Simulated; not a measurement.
Consider GaN in the wurtzite structure (space group P6_3mc, No. 186; a = 3.183 Å, c = 5.185 Å).

Levels (PAW): PBEsol (420 eV, scalar-relativistic without spin-orbit coupling); HSE06 (420 eV, without spin-orbit coupling).

The geometry is relaxed with PBEsol.

| Quantity | Result |
|---|---|
| PBEsol lowest conduction level above the VBM at special points | Γ 1.88 eV; A 4.21 eV; L 4.30 eV |

How does going to HSE06 change the lowest conduction level above the VBM at special points?

The lowest conduction level above the VBM at special points becomes Γ 3.19 eV; A 5.68 eV; L 5.68 eV (PBEsol: Γ 1.88 eV; A 4.21 eV; L 4.30 eV).

Single points use the geometry relaxed with PBEsol. The levels and masses belong to the bands next to the band gap. No phonon test of stability was made.
